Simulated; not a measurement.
**Ag, response to strain**

Base system: Ag in the fcc (Cu type) structure (space group Fm-3m, No. 225; a = 4.0009 Å; relaxed with 0.1 eV smearing). Axes: x, y, z lie along the cube axes.

Strains are applied to the cell and any free atomic positions relax; under biaxial strain the out-of-plane vector relaxes too.

Computed with Kohn–Sham DFT with the LDA functional, run with PAW and 420 eV plane waves, no spin-orbit coupling.

Candidates:
(a) biaxial strain −2.08 %, plane normal [111], relaxed out of plane
(b) biaxial strain −1.67 %, plane normal [111], relaxed out of plane
(c) biaxial strain −2.50 %, plane normal [111], relaxed out of plane
(d) biaxial strain −0.42 %, plane normal [111], relaxed out of plane
(e) biaxial strain +2.08 %, plane normal [111], relaxed out of plane

Task: Order them by out-of-plane strain, highest first.

Result: (c) biaxial strain −2.50 %, plane normal [111], relaxed out of plane (+2.26 %), (a) biaxial strain −2.08 %, plane normal [111], relaxed out of plane (+1.87 %), (b) biaxial strain −1.67 %, plane normal [111], relaxed out of plane (+1.49 %), (d) biaxial strain −0.42 %, plane normal [111], relaxed out of plane (+0.37 %), (e) biaxial strain +2.08 %, plane normal [111], relaxed out of plane (-1.86 %)

Stability against distortions was not tested.
